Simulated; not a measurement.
Take SnO in the litharge type structure (space group P4/nmm, No. 129; a = 3.793 Å, c = 4.764 Å) as the base. Axes: x, y, z lie along a, b, c of the conventional cell.

Computed with r2SCAN+rVV10 (PAW, without spin-orbit coupling).

One change was made to it. Results:

The band gap changes from about 0.01 eV (all but closed) to 0.43 eV; the gap character is indirect, k = (0, 0.222, 0) in the run's primitive reciprocal basis → S; the space group goes from P4/nmm (No. 129) to Pmmn (No. 59); the volume per atom grows by 0.63 Å³ to 17.77 Å³; the energy rises by 27 meV/atom.

Problem. Which change produced these results?
A. 5 GPa uniaxial tension along x
B. 3 GPa uniaxial compression along x
C. uniaxial strain ε_xx = −0.65 %
D. biaxial strain −0.38 %, plane normal [001]
E. biaxial strain +1.21 %, plane normal [001]

Solution. A, 5 GPa uniaxial tension along x. For comparison, the band gap in the other runs: biaxial strain −0.38 %, plane normal [001] gives zero; 3 GPa uniaxial compression along x gives 0.10 eV; uniaxial strain ε_xx = −0.65 % gives zero; biaxial strain +1.21 %, plane normal [001] gives 0.23 eV.

For a metal this mesh is rough: anisotropic stresses are uncertain by several tenths of a GPa, and small strain energies follow. Relaxations keep the symmetry that start and load share; stability was not tested. Whether a small gap is open or closed can change with the level of theory. Labels are those of the standard path for the cell's own space group.
